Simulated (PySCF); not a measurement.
PySCF 2.14.0, WB97X/def2-svp: Be(Et)(OSiH3) (C[CH2][Be][O][SiH3]), 13 atoms. The geometry is a generated start, not checked to be a minimum at this level.

```json
{
 "task": "energy and gradient",
 "method": "wb97x",
 "basis": "def2-svp",
 "mol.max_memory": "7000 MB",
 "mf.init_guess": "minao (default)",
 "mf.DIIS": "CDIIS (default)",
 "mf.diis_space": "8 (default)",
 "mf.conv_tol": "1e-09 (default)",
 "mf.grids.level": "3 (default)",
 "basis functions (reference run)": "109",
 "grid points (reference run)": "153688"
}
```

```xyz
13

Be    -0.0296     0.3859     0.1663
C      0.1079    -0.6807     1.5308
C      0.3880    -2.1548     1.1950
H     -0.8046    -0.6690     2.1318
H      0.8810    -0.3750     2.2392
H      1.3713    -2.2715     0.7457
H     -0.3465    -2.5515     0.4969
H      0.3577    -2.7714     2.0957
O     -0.1766     1.2565    -0.9256
Si    -0.3956     2.2614    -2.1749
H     -1.3378     1.6079    -3.0843
H      0.9205     2.4572    -2.7919
H     -0.9358     3.5050    -1.6247
```
Charge 0, spin multiplicity 1.

The reference run uses exact four-centre integrals. Each setting ran once; only counts and results are compared.

Settings tried, all else as in the reference:
- density fitting
- density fitting of J alone, exact K
- density fitting, auxbasis = autoaux
- density fitting, auxbasis = def2-universal-jfit

Task: Sort the settings: which keep to the reference within 1.0 meV/atom in energy, 10 meV/Å in forces (largest component), and which don't?

Result: Within it: density fitting, auxbasis = autoaux; density fitting; density fitting of J alone, exact K. Outside: density fitting, auxbasis = def2-universal-jfit.

```
setting                                          energy against the reference  difference in forces (largest component)
-----------------------------------------------  ----------------------------  ----------------------------------------
density fitting, auxbasis = autoaux                           −0.027 meV/atom                                0.92 meV/Å
density fitting                                                −0.22 meV/atom                                 1.4 meV/Å
density fitting of J alone, exact K                            −0.29 meV/atom                                 1.5 meV/Å
density fitting, auxbasis = def2-universal-jfit                 +560 meV/atom                                 520 meV/Å
```

Total energies are compared; such shifts often cancel in part in energy differences. def2-universal-jfit is made for Coulomb alone and misses functions that exchange needs. Also tried and not ranked: density fitting, auxbasis = def2-universal-jkfit (same energy as a listed run); COSX exchange (sgx_fit, pjs) with fitted J, mf.with_df.grids_level_i = 1, mf.with_df.grids_level_f = 1 (gradient came out as NaN); COSX exchange (sgx_fit, pjs) with fitted J, mf.with_df.grids_level_i = 1, mf.with_df.grids_level_f = 2 (default) (gradient came out as NaN); COSX exchange (sgx_fit, pjs) with fitted J, mf.with_df.grids_level_i = 1, mf.with_df.grids_level_f = 3 (gradient came out as NaN); COSX exchange (sgx_fit, pjs) with fitted J, mf.with_df.grids_level_i = 1, mf.with_df.grids_level_f = 4 (gradient came out as NaN). The tolerance is a choice made for this comparison.
